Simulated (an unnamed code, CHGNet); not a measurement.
For CdCO3 (R-3c, No. 167), the machine-learned potential CHGNet 0.3.0 (trained on PBE and PBE+U data) gives:

- lattice parameter a = 4.999 Å
- c axis length = 16.765 Å

What does r²SCAN-D4 in the unnamed code (plane waves, PAW) give for the same quantities?


- lattice constant a: 4.936 Å (falls by 1.3 %)
- lattice parameter c: 16.188 Å (falls by 3.4 %)

Changes are worked out from the printed values.

Unless a cell is named, each level is at its own relaxed cell (CHGNet 0.3.0 12.10, r²SCAN-D4 11.39 Å³/atom).

The unnamed code's density-functional and Hartree–Fock values are scalar-relativistic unless marked +SOC, with PAW data made under PBE.

The unnamed code is a program for electronic structure.
